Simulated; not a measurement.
Ir: stress against strain

Ir (fcc, Fm-3m, 14.508 Å³/atom at rest, cube axes along x, y and z) under a strain ε along a cube axis (axis z), the other axes held. PBE in a plane-wave DFT program (PAW, default set), 420 eV, 29×29×29 Γ-centred mesh, Fermi-Dirac smearing 0.10 eV; ions are relaxed within the symmetry of each cell. Stress is positive for a compressed cell.

Here s stands for strain and y for stress zz.

| strain (%) | stress zz (GPa) |
|---|---|
| -3.00 | ? |
| -1.50 | 9.17 |
| -1.00 | 6.01 |
| -0.50 | 2.96 |
| 0.00 | 0.00 |
| 0.50 | -2.86 |
| 1.00 | -5.63 |
| 1.50 | -8.30 |

Using a straight line, estimate the missing y at s = -3.00 from the other rows, showing the fit.

Means: s 0, y 0.193. About the means, the sum of products is -40.755 and the sum of squares of s is 7.0000; the slope is their ratio. Least squares gives y = 0.193 - 5.8221·s. Residuals (row less fit): 0.244, -0.005, -0.144, -0.193, -0.142, -0.001, 0.240; standard error 0.198 (degrees of freedom: 5). The slope gives the elastic constant C11 = 582 ± 7 GPa. At the withheld row, y = 0.193 - 5.8221 × (-3.0) = 17.659 GPa. The calculation gives 19.25 GPa, 1.591 GPa above the prediction (5.8 % of the range of y in the table). The row lies outside the fitted rows, so this is an extrapolation. From the scatter of the fitted rows alone, a prediction at this place has a standard error of 0.308 GPa, so the miss is 5.2 times that.

One order more, fitted to all 13 runs of the series, follows each within 0.02, so the miss is the next term of a smooth law. In a metal these values are sensitive to mesh and smearing; energies are taken to zero smearing, stresses follow the free energy. Rows are the converged runs of the series near zero and its far end; series whose fitted rows scatter by over a few per cent of the range, as at a crossing or softening among them, aren't shown in this form. Most that stay on the fit to the last digits aren't either.
